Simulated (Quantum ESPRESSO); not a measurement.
A user runs Quantum ESPRESSO on a (100) slab of Li (cut from a parent of space group no. 229; 6 atoms in the cell) and asks whether the run is sound. The aim is a self-consistent single point with DFT, PBE, plane waves, GBRV 1.5 ultrasoft (PBE) pseudopotentials.

Cell that was meant: a = 3.4393 Å, b = 3.4393 Å, c = 24.5983 Å, α = 90.00°, β = 90.00°, γ = 90.00°.

Part of the input:

```fortran
  ecutrho = 200
  occupations = 'smearing'
  smearing = 'methfessel-paxton'
  degauss = 0.1
/
&ELECTRONS
  conv_thr = 1e-10
```

Output (repeated stretches shortened):

```
     G-vector sticks info
     --------------------
     sticks:   dense  smooth     PW     G-vecs:    dense   smooth      PW
   [... lines left out ...]
        k(    2) = (   0.0000000   0.1250000   0.0000000), wk =   0.0625000
        k(    3) = (   0.0000000   0.2500000   0.0000000), wk =   0.0625000
   [... 31 lines left out ...]

     Dense  grid:    93937 G-vectors     FFT dimensions: (  30,  30, 216)

     Smooth grid:    67043 G-vectors     FFT dimensions: (  27,  27, 192)

     Initial potential from superposition of free atoms

     starting charge      15.2955, renormalised to      18.0000

     negative rho (up, down):  1.333E-04 0.000E+00
     Self-consistent Calculation

     iteration #  1     ecut=    40.00 Ry     beta= 0.20

     negative rho (up, down):  3.839E-04 0.000E+00

     total energy              =     -87.28503130 Ry
     estimated scf accuracy    <       1.08594061 Ry

     iteration #  2     ecut=    40.00 Ry     beta= 0.20

     negative rho (up, down):  3.110E-03 0.000E+00

     total energy              =     -86.76430099 Ry
     estimated scf accuracy    <       0.78777654 Ry

     iteration #  3     ecut=    40.00 Ry     beta= 0.20

     negative rho (up, down):  5.795E-03 0.000E+00

     total energy              =     -86.77200552 Ry
     estimated scf accuracy    <       0.07341662 Ry

   [... 52 blocks of this kind left out ...]

     iteration # 56     ecut=    40.00 Ry     beta= 0.20

     negative rho (up, down):  8.400E-04 0.000E+00

     total energy              =     -86.78623341 Ry
     estimated scf accuracy    <          1.3E-10 Ry

     iteration # 57     ecut=    40.00 Ry     beta= 0.20

     negative rho (up, down):  8.400E-04 0.000E+00
     End of self-consistent calculation

     the Fermi energy is    -1.2990 ev

!    total energy              =     -86.78623341 Ry
     estimated scf accuracy    <          4.6E-11 Ry
     smearing contrib. (-TS)   =      -0.02139913 Ry
     internal energy E=F+TS    =     -86.76483428 Ry

     convergence has been achieved in  57 iterations

     Forces acting on atoms (cartesian axes, Ry/au):

     atom    1 type  1   force =     0.00717286   -0.00180054    0.00189016
     atom    2 type  1   force =    -0.00372534    0.00136086   -0.00182010
     atom    3 type  1   force =    -0.00228502   -0.00060397    0.00133331
     atom    4 type  1   force =    -0.00294795    0.00066617   -0.00066817
   [... lines left out ...]

     Total force =     0.011588     Total SCF correction =     0.000007

          total   stress  (Ry/bohr**3)                   (kbar)     P=       -1.59
  -0.00002188  -0.00000029   0.00000231           -3.22       -0.04        0.34
  -0.00000029  -0.00001940  -0.00000179           -0.04       -2.85       -0.26
   0.00000231  -0.00000179   0.00000880            0.34       -0.26        1.29

   JOB DONE.
```

Q: Can these results be used? Check the input.

A: The run is not sound. The fault is an energy in the wrong unit. A bare number is read in the key's own unit, and eV, Ry (13.6 eV) and Ha (27.2 eV) lie far apart, so the setting ends up far from the one that was meant. To fix it, convert the value to the unit that the key expects. The run converged in 57 iterations without an error; against the sound input the free energy drops by 13.1 meV/atom and the largest force goes from 0.188 to 0.196 eV/Å. The full log also holds: “c_bands:  1 eigenvalues not converged”.

An input that runs soundly differs in these lines (not the only fix; some lines may just follow from the change or write a value another way):
```diff
-  degauss = 0.1
+  degauss = 0.0073499
```

With that input, the run converged in 25 iterations: free energy E − TS -1180.7083 eV; Fermi level (on the code's own zero) -1.29 eV; pressure averaged over the cell with its vacuum -0.18 GPa; largest force (vector length) 0.188 eV/Å (DFT, PBE, plane waves, GBRV 1.5 ultrasoft (PBE) pseudopotentials).

On the sound input: the starting cell comes from a database of computed structures (which also holds hypothetical and non-ambient phases and stackings), without a prior relaxation at this level. The slab is cut from that crystal, and its faces are unrelaxed. Its atoms were displaced at random.
